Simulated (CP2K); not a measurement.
Convergence study of shifted k-point meshes for BN (R3m, 2 atoms in the cell)

```
BN
1.0
    2.54341     0.00000     0.00000
    1.27171     2.20266     0.00000
    1.27171     0.73422     2.07668
B N
1 1
Cartesian
  0.04083   0.02357   0.01667
  1.27170   0.73422   0.51917
```

Level of theory: CP2K with PBE, GPW, DZVP-MOLOPT-SR-GTH basis, GTH-PBE potentials (GTH_POTENTIALS).

Base settings: CUTOFF = 400 Ry; REL_CUTOFF = 40 Ry; SMEAR/METHOD = FERMI_DIRAC; ELECTRONIC_TEMPERATURE = 232.09 K; KPOINTS/SCHEME = MONKHORST-PACK 5 5 5; XC_FUNCTIONAL = PBE; B/BASIS_SET = DZVP-MOLOPT-SR-GTH-q3; B/POTENTIAL = GTH-PBE-q3; N/BASIS_SET = DZVP-MOLOPT-SR-GTH-q5; N/POTENTIAL = GTH-PBE-q5.

Only quantities that move along the ladder and can be compared are tabulated.

The starting cell has typed, rounded lattice constants, without a prior relaxation at this level. Its lattice was rescaled by up to half a per cent. One atom was moved a little off its site on purpose. Values carry the incompleteness of an atom-centred basis. In the base run, with a pressure of about 11 GPa the cell is away from its equilibrium volume at this level. In the base run, forces exceed 1 eV/Å. A gap is left out here, as mesh or smearing make it unsure.

Steps (KPOINTS/SCHEME): MACDONALD 3 3 3 0.1666666667 0.1666666667 0.1666666667; MONKHORST-PACK 4 4 4; MACDONALD 5 5 5 0.1 0.1 0.1; MONKHORST-PACK 6 6 6; MACDONALD 7 7 7 0.07142857143 0.07142857143 0.07142857143; MONKHORST-PACK 8 8 8; MACDONALD 9 9 9 0.05555555556 0.05555555556 0.05555555556; MONKHORST-PACK 10 10 10; MACDONALD 11 11 11 0.04545454545 0.04545454545 0.04545454545; MONKHORST-PACK 12 12 12; MACDONALD 13 13 13 0.03846153846 0.03846153846 0.03846153846; MACDONALD 15 15 15 0.03333333333 0.03333333333 0.03333333333.

Problem. What is the coarsest KPOINTS/SCHEME that holds the pressure within 0.2 GPa of the last step, with all finer ones?

Solution. MONKHORST-PACK 4 4 4; the step before is off by 0.36 GPa.

Problem. What is the coarsest KPOINTS/SCHEME that holds the free energy within 1 meV/atom of the last step, with all finer ones?

Solution. MACDONALD 5 5 5 0.1 0.1 0.1; the step before is off by 1.8 meV/atom.

Problem. What is the coarsest KPOINTS/SCHEME that holds the forces within 0.005 eV/Å of the last step, with all finer ones?

Solution. MONKHORST-PACK 6 6 6; the step before is off by 0.015 eV/Å.

```csv
KPOINTS/SCHEME,free energy less the last step's (meV/atom),pressure (GPa),largest difference of a force vector from the last step's (eV/Å)
MACDONALD 3 3 3 0.1666666667 0.1666666667 0.1666666667,7.63,11.47,0.189
MONKHORST-PACK 4 4 4,1.83,11.21,0.055
MACDONALD 5 5 5 0.1 0.1 0.1,0.49,11.14,0.015
MONKHORST-PACK 6 6 6,0.14,11.12,0.004
MACDONALD 7 7 7 0.07142857143 0.07142857143 0.07142857143,0.04,11.11,0.001
MONKHORST-PACK 8 8 8,0.01,11.11,0.000
MACDONALD 9 9 9 0.05555555556 0.05555555556 0.05555555556,0.00,11.11,0.000
MONKHORST-PACK 10 10 10,0.00,11.11,0.000
MACDONALD 11 11 11 0.04545454545 0.04545454545 0.04545454545,0.00,11.11,0.000
MONKHORST-PACK 12 12 12,0.00,11.11,0.000
MACDONALD 13 13 13 0.03846153846 0.03846153846 0.03846153846,0.00,11.11,0.000
MACDONALD 15 15 15 0.03333333333 0.03333333333 0.03333333333,0.00,11.11,0.000
```
